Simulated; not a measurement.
```
TiO2
1.0
   -1.87820     1.87820     4.68246
    1.87820    -1.87820     4.68246
    1.87820     1.87820    -4.68246
Ti O
2 4
Direct
  0.00000   0.00000   0.00000
  0.75000   0.25000   0.50000
  0.96003   0.46003   0.50000
  0.21003   0.21003   0.00000
  0.78997   0.78997   0.00000
  0.53997   0.03997   0.50000
```

All values below come from PBEsol, rigid bands (plane waves, PAW, scalar-relativistic). Condition of this run: hydrostatic pressure 5 GPa (the target of the relaxation). Cell: cell and atoms relaxed with PBEsol, then loaded as said.

Q: Predict the hole conductivity mass (n e² τ/σ) at 300 K, by direction if it differs.

A: 2.0 (x), 2.0 (y), 1.13 (z) mₑ.

Q: Predict the electron conductivity mass (n e² τ/σ) at 300 K, by direction if it differs.

A: 0.40 (x), 0.40 (y), 3.8 (z) mₑ.

Q: And the band gap?

A: 2.06 eV at this level; semilocal functionals usually fall short of the measured gap.

Rigid bands, one relaxation time for all states, no polarons. Spin-orbit coupling is left out; where it splits the top of the valence band it changes the hole mass and lowers the gap by about a third of the splitting.

TiO2 under load (space group I4_1/amd) is not the form stable at room temperature and pressure; it is a metastable, high-pressure, high- or low-temperature or hypothetical form.
